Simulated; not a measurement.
# Effective masses and thermopower of Si (I4_1/amd)

Input:

```
Si
1.0
    0.00000     2.68642     2.83230
    2.68642     0.00000     2.83230
    2.68642     2.68642     0.00000
Si
2
Direct
  0.00000   0.00000   0.00000
  0.25000   0.25000   0.25000
```

Level of theory: PBE with spin-orbit coupling, rigid bands (plane waves, PAW). Condition of this run: uniaxial stress along [001] of -5.4 GPa (compression positive) (the target of the relaxation). Geometry: cell and atoms relaxed with PBEsol, then loaded as said.

```json
{
 "band_gap": "0.31 eV",
 "electron conductivity mass (300 K, dilute)": "0.35 (x), 0.35 (y), 0.22 (z) mₑ",
 "hole conductivity mass (300 K, dilute)": "0.26 (x), 0.26 (y), 0.30 (z) mₑ",
 "effective density of states N_c (300 K)": "2.1e19 cm⁻³",
 "effective density of states N_v (300 K)": "1.1e19 cm⁻³",
 "density_of_states_mass_electrons": "0.89 mₑ",
 "density_of_states_mass_holes": "0.56 mₑ",
 "Seebeck coefficient, n-type 1e19 cm⁻³, 300 K": "-277 μV/K",
 "best n-type power factor at 300 K for τ = 10 fs (best axis; densities from 1e16 to 1e21 cm⁻³ tried, whether or not they can be reached)": "14.6 μW/(cm·K²) at 1e20 cm⁻³",
 "Seebeck coefficient, p-type 1e19 cm⁻³, 300 K": "261 μV/K",
 "best p-type power factor at 300 K for τ = 10 fs (best axis; densities from 1e16 to 1e21 cm⁻³ tried, whether or not they can be reached)": "10.5 μW/(cm·K²) at 3e19 cm⁻³"
}
```

Rigid bands; masses and Seebeck coefficients take one relaxation time τ for all states and one kind of carrier; polarons and phonon drag are left out. Geometry: cell and atoms relaxed with PBEsol.
